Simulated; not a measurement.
Registries of Mg-slab on MoSe2 (MoSe2 trigonal-prismatic (1H); layers strained to one cell); energies are over the lowest registry tried, which need not be among these:

A. antiparallel, shifted by (2/3,1/3), started at 2.9 Å; facing atoms over hollows or bridges
B. parallel, shifted by (1/3,2/3), started at 2.9 Å; facing Mg atop Se
C. antiparallel, shifted by (1/3,2/3), started at 2.9 Å; facing atoms over hollows or bridges
D. parallel, shifted by (2/3,1/3), started at 2.9 Å; facing atoms over hollows or bridges

Values marked by level come from PBE+D3(BJ) (plane waves to 420 eV, PAW); PBE (plane waves to 420 eV, PAW); r2SCAN (plane waves to 500 eV, PAW). Geometries and values that name no level are of the first. Scalar-relativistic, without spin–orbit coupling; the runs are not spin-polarised. A dipole correction is on.

### Question
Order them by energy over the lowest registry, lowest first.

### Answer
D (0.0 meV/Å²), B (2.3 meV/Å²), A (2.8 meV/Å²), C (5.7 meV/Å²)
